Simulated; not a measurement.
Take ZnS in the zinc blende structure (space group F-43m, No. 216; a = 5.443 Å) as the base. Axes: x, y, z lie along the cube axes.

Levels (PAW): PBE (420 eV, scalar-relativistic without spin-orbit coupling); HSE06 (420 eV, no spin-orbit coupling).

Its gap is 2.02 eV with PBE and 3.23 eV with HSE06.

One thing is altered: tensile biaxial strain of 3.39 % in the plane normal to [001], as in epitaxy on a mismatched substrate; the out-of-plane cell vector and the atoms relax.

With PBE the gap becomes 1.74 eV.

### Question
If the HSE06 correction stayed the same, what would the HSE06 gap be, and what does the HSE06 run give?

### Answer
A rigid correction of +1.21 eV gives 2.95 eV. The HSE06 run gives 2.94 eV, so the two effects roughly add.

Single points use the geometry relaxed with PBE. Whether these cells are dynamically stable was not tested.
